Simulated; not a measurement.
Start of a relaxation of SiC/AlN (001) superlattice on AlN, mixed-anion interfaces in a 2x1 pattern (AlN held in this type, which need not be the stable form):

```yaml
crystal:
  lattice:
    - [6.22693, 0.00000, 0.00000]
    - [0.00000, 3.11347, 0.00000]
    - [0.00000, 0.00000, 26.31640]
  atoms:
    - { symbol: N, position: [0.25000, 0.00000, 0.00000] }
    - { symbol: C, position: [0.75000, 0.00000, 0.00000] }
    - { symbol: Si, position: [0.25000, 0.50000, 0.04150] }
    - { symbol: Si, position: [0.75000, 0.50000, 0.04150] }
    - { symbol: C, position: [0.00000, 0.50000, 0.08301] }
    - { symbol: C, position: [0.50000, 0.50000, 0.08301] }
    - { symbol: Si, position: [0.00000, 0.00000, 0.12452] }
    - { symbol: Si, position: [0.50000, 0.00000, 0.12452] }
    - { symbol: C, position: [0.25000, 0.00000, 0.16602] }
    - { symbol: C, position: [0.75000, 0.00000, 0.16602] }
    - { symbol: Si, position: [0.25000, 0.50000, 0.20753] }
    - { symbol: Si, position: [0.75000, 0.50000, 0.20753] }
    - { symbol: C, position: [0.00000, 0.50000, 0.24903] }
    - { symbol: C, position: [0.50000, 0.50000, 0.24903] }
    - { symbol: Si, position: [0.00000, 0.00000, 0.29054] }
    - { symbol: Si, position: [0.50000, 0.00000, 0.29054] }
    - { symbol: C, position: [0.25000, 0.00000, 0.33204] }
    - { symbol: C, position: [0.75000, 0.00000, 0.33204] }
    - { symbol: Si, position: [0.25000, 0.50000, 0.37355] }
    - { symbol: Si, position: [0.75000, 0.50000, 0.37355] }
    - { symbol: C, position: [0.00000, 0.50000, 0.41505] }
    - { symbol: C, position: [0.50000, 0.50000, 0.41505] }
    - { symbol: Si, position: [0.00000, 0.00000, 0.45656] }
    - { symbol: Si, position: [0.50000, 0.00000, 0.45656] }
    - { symbol: N, position: [0.25000, 0.00000, 0.49806] }
    - { symbol: C, position: [0.75000, 0.00000, 0.49806] }
    - { symbol: Al, position: [0.25000, 0.50000, 0.53989] }
    - { symbol: Al, position: [0.75000, 0.50000, 0.53989] }
    - { symbol: N, position: [0.00000, 0.50000, 0.58172] }
    - { symbol: N, position: [0.50000, 0.50000, 0.58172] }
    - { symbol: Al, position: [0.00000, 0.00000, 0.62355] }
    - { symbol: Al, position: [0.50000, 0.00000, 0.62355] }
    - { symbol: N, position: [0.25000, 0.00000, 0.66537] }
    - { symbol: N, position: [0.75000, 0.00000, 0.66537] }
    - { symbol: Al, position: [0.25000, 0.50000, 0.70720] }
    - { symbol: Al, position: [0.75000, 0.50000, 0.70720] }
    - { symbol: N, position: [0.00000, 0.50000, 0.74903] }
    - { symbol: N, position: [0.50000, 0.50000, 0.74903] }
    - { symbol: Al, position: [0.00000, 0.00000, 0.79086] }
    - { symbol: Al, position: [0.50000, 0.00000, 0.79086] }
    - { symbol: N, position: [0.25000, 0.00000, 0.83269] }
    - { symbol: N, position: [0.75000, 0.00000, 0.83269] }
    - { symbol: Al, position: [0.25000, 0.50000, 0.87452] }
    - { symbol: Al, position: [0.75000, 0.50000, 0.87452] }
    - { symbol: N, position: [0.00000, 0.50000, 0.91634] }
    - { symbol: N, position: [0.50000, 0.50000, 0.91634] }
    - { symbol: Al, position: [0.00000, 0.00000, 0.95817] }
    - { symbol: Al, position: [0.50000, 0.00000, 0.95817] }
```

Computed with PBE (plane waves to 420 eV, PAW). Spin–orbit coupling is left out. Its k-point mesh 4×8×1, Fermi–Dirac width 0.01 eV.

Held fixed: cell quantities a, b, angles; free forces relaxed under 0.025 eV/Å.

Question: What does it relax into, and how much energy is released?

Answer: The energy falls by 0.418 eV, and the end has space group Pmm2, which the start had and the run cannot lower.

```yaml
crystal:
  lattice:
    - [6.22693, 0.00000, 0.00000]
    - [0.00000, 3.11347, 0.00000]
    - [0.00000, 0.00000, 26.33893]
  atoms:
    - { symbol: N, position: [0.25000, 0.00000, 0.00312] }
    - { symbol: C, position: [0.75000, 0.00000, 0.00311] }
    - { symbol: Si, position: [0.25000, 0.50000, 0.04299] }
    - { symbol: Si, position: [0.75000, 0.50000, 0.04122] }
    - { symbol: C, position: [0.00224, 0.50000, 0.08336] }
    - { symbol: C, position: [0.49776, 0.50000, 0.08336] }
    - { symbol: Si, position: [0.00182, 0.00000, 0.12480] }
    - { symbol: Si, position: [0.49818, 0.00000, 0.12480] }
    - { symbol: C, position: [0.25000, 0.00000, 0.16677] }
    - { symbol: C, position: [0.75000, 0.00000, 0.16569] }
    - { symbol: Si, position: [0.25000, 0.50000, 0.20798] }
    - { symbol: Si, position: [0.75000, 0.50000, 0.20732] }
    - { symbol: C, position: [0.99882, 0.50000, 0.24906] }
    - { symbol: C, position: [0.50118, 0.50000, 0.24906] }
    - { symbol: Si, position: [0.99924, 0.00000, 0.29048] }
    - { symbol: Si, position: [0.50076, 0.00000, 0.29048] }
    - { symbol: C, position: [0.25000, 0.00000, 0.33134] }
    - { symbol: C, position: [0.75000, 0.00000, 0.33245] }
    - { symbol: Si, position: [0.25000, 0.50000, 0.37266] }
    - { symbol: Si, position: [0.75000, 0.50000, 0.37400] }
    - { symbol: C, position: [0.00451, 0.50000, 0.41478] }
    - { symbol: C, position: [0.49549, 0.50000, 0.41478] }
    - { symbol: Si, position: [0.99575, 0.00000, 0.45598] }
    - { symbol: Si, position: [0.50425, 0.00000, 0.45598] }
    - { symbol: N, position: [0.25000, 0.00000, 0.49482] }
    - { symbol: C, position: [0.75000, 0.00000, 0.49547] }
    - { symbol: Al, position: [0.25000, 0.50000, 0.53978] }
    - { symbol: Al, position: [0.75000, 0.50000, 0.54005] }
    - { symbol: N, position: [0.00411, 0.50000, 0.58183] }
    - { symbol: N, position: [0.49589, 0.50000, 0.58183] }
    - { symbol: Al, position: [0.00185, 0.00000, 0.62361] }
    - { symbol: Al, position: [0.49815, 0.00000, 0.62361] }
    - { symbol: N, position: [0.25000, 0.00000, 0.66594] }
    - { symbol: N, position: [0.75000, 0.00000, 0.66485] }
    - { symbol: Al, position: [0.25000, 0.50000, 0.70753] }
    - { symbol: Al, position: [0.75000, 0.50000, 0.70685] }
    - { symbol: N, position: [0.99876, 0.50000, 0.74898] }
    - { symbol: N, position: [0.50124, 0.50000, 0.74898] }
    - { symbol: Al, position: [0.99896, 0.00000, 0.79077] }
    - { symbol: Al, position: [0.50104, 0.00000, 0.79077] }
    - { symbol: N, position: [0.25000, 0.00000, 0.83195] }
    - { symbol: N, position: [0.75000, 0.00000, 0.83319] }
    - { symbol: Al, position: [0.25000, 0.50000, 0.87359] }
    - { symbol: Al, position: [0.75000, 0.50000, 0.87512] }
    - { symbol: N, position: [0.00476, 0.50000, 0.91615] }
    - { symbol: N, position: [0.49524, 0.50000, 0.91615] }
    - { symbol: Al, position: [0.99691, 0.00000, 0.95803] }
    - { symbol: Al, position: [0.50309, 0.00000, 0.95803] }
```
